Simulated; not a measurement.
CdIn2Te4: transverse stress against strain

CdIn2Te4 (I-4, 34.475 Å³/atom and stress up to 0.01 GPa in the relaxed cell, c along z) under a strain ε along a (axis x), the other axes held. PBEsol in a plane-wave DFT program (PAW, default set), 420 eV, 8×8×8 Γ-centred mesh, Fermi-Dirac smearing 0.05 eV; ions are relaxed, or left where forces stay under 0.02 eV/Å, within the symmetry of each cell. Stress is positive for a compressed cell.

Here s stands for strain and y for stress zz.

| strain (%) | stress zz (GPa) |
|---|---|
| -3.00 | ? |
| -1.50 | 0.34 |
| -0.75 | 0.16 |
| 0.00 | 0.00 |
| 0.75 | -0.15 |
| 1.50 | -0.29 |

Fit y against s with a straight line, and predict the withheld value at s = -3.00.

Means: s 0, y 0.012. About the means, the sum of products is -1.1775 and the sum of squares of s is 5.6250; the slope is their ratio. Least squares gives y = 0.012 - 0.2093·s. Residuals (row less fit): 0.014, -0.009, -0.012, -0.005, 0.012; standard error 0.014 (degrees of freedom: 3). The slope gives the elastic constant C13 = 20.9 ± 0.6 GPa (± standard error of the fit, which holds the terms cut off). At the withheld row, y = 0.012 - 0.2093 × (-3.00) = 0.640 GPa. The calculation gives 0.73 GPa, 0.090 GPa above the prediction (8.8 % of the range of y in the table). The row lies outside the fitted rows, so this is an extrapolation. From the scatter of the fitted rows alone, a prediction at this place has a standard error of 0.023 GPa, so the miss is 3.9 times that.

A polynomial of degree 2 through the 8 other runs of the series gives 0.72 there, so most of the miss is curvature that the fit leaves out. The start is a measured cell from the literature; how it stands against other phases or cation orders wasn't checked. Spin-orbit coupling is left out, which can shift these values for the heavy elements here. Rows are the converged runs of the series near zero and its far end; series whose fitted rows scatter by over a few per cent of the range, as at a crossing or softening among them, aren't shown in this form, nor equations of state whose B0' disagrees with the runs' pressures. Most that stay on the fit to the last digits aren't either.
